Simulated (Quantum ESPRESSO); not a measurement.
## Predicting one run from its neighbours: the energy against the cutoff, P (Cm, 4 atoms in the cell)

```
CELL_PARAMETERS angstrom
      1.64672    -5.21380     0.00000
      1.64672     5.21380     0.00000
      0.00000     0.00000     4.35810
ATOMIC_POSITIONS crystal
  P  0.10170 0.89830 0.93087
  P  0.39830 0.60170 0.41940
  P  0.60170 0.39830 0.58060
  P  0.89830 0.10170 0.08060
```

Computed with PBE, PseudoDojo stringent norm-conserving (PBE) pseudopotentials (plane waves; Quantum ESPRESSO 7.5).

Base settings: ecutwfc = 45 Ry; occupations = smearing; smearing = fd; degauss = 0.0036749 Ry; potentials = {P: P.upf}; K_POINTS = automatic 3 3 2 0 0 0; conv_thr = 1e-08 Ry; mixing_beta = 0.7.

The last step of the ladder, which sets the zero, is ecutwfc = 108 Ry.

The starting cell has typed, rounded lattice constants, without a prior relaxation at this level. Its lattice was rescaled by up to half a per cent. One atom was moved a little off its site on purpose. The mesh is very coarse (it stands for a supercell whose shortest vector is 9 Å): a converged loop gives no converged values here.

An empirical form for the window shown: the miss falls exponentially with the largest wave vector, which goes as √cutoff: ln(ΔF) = a + b·√cutoff.

| ecutwfc | √cutoff (√Ry) | F less the last step's (meV/atom) | ln of it |
|---|---|---|---|
| 15.5 Ry | 3.937 | 470.70 | 6.154 |
| 18 Ry | 4.243 | 238.78 | 5.476 |
| 20 Ry | 4.472 | 139.64 | 4.939 |
| 22 Ry | 4.690 | ? | ? |
| 25 Ry | 5.000 | 31.02 | 3.435 |

Fit the line to the 4 rows given and predict the withheld one.

Means: x̄ = 4.4130, ȳ = 5.0010. Σ(x − x̄)(y − ȳ) = -1.552 and Σ(x − x̄)² = 0.6035, so b = -2.572 and a = ȳ − b·x̄ = 16.351; ΔF halves for each 0.27 in √cutoff. The largest residual of the fitted rows is 0.090. At x = 4.690 the line gives 4.288, that is 72.8 meV/atom. The run gave 77.91 meV/atom, a miss of 5.11 meV/atom (7 %). The table is a window of a longer ladder. The rows were chosen because the form fits them, the withheld one included, so this shows the method and is no test of the form.

Left out of this page: 10 runs of the series outside the window shown, repeating another row's setting, or not comparable.
